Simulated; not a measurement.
Where the default PAW files enter, the runs use the earlier of the program's two default sets.

Given:

```
BP
1.0
    3.20471     0.00000     0.00000
    0.00000     3.20471     0.00000
    1.60235     1.60235     2.26607
B P
1 1
Direct
  0.00000   0.00000   0.00000
  0.75000   0.25000   0.50000
```

Space group of this cell: F-43m, zinc blende. The cell is taken as given.

Method: r2SCAN (plane waves, PAW).

The current runs along the normal of the first two printed vectors; no spin-orbit coupling. Scaled by the factor s: the length along the current (ions clamped). The meshes follow the cell: 14×14×14 and 10×10 across at s = 0.97, 14×14×14 and 10×10 across at s = 1.00, 12×12×12 and 10×10 across at s = 1.03.

```tsv
s	mean pressure (GPa)	band gap (eV)
0.97	6.0	?
1.00	0.5	1.41
1.03	-4.3	1.22
```

Take the slope of the band gap against ln s from the two given rows, extrapolate to s = 0.97, and say what the run there gives.

Slope = (1.22 − 1.41) / ln 1.03 = -6.43 eV. The line gives 1.41 + (-6.43) × ln 0.97 = 1.61 eV. The run gives 0.88 eV, 0.73 eV under the line, 371 % of the predicted step.
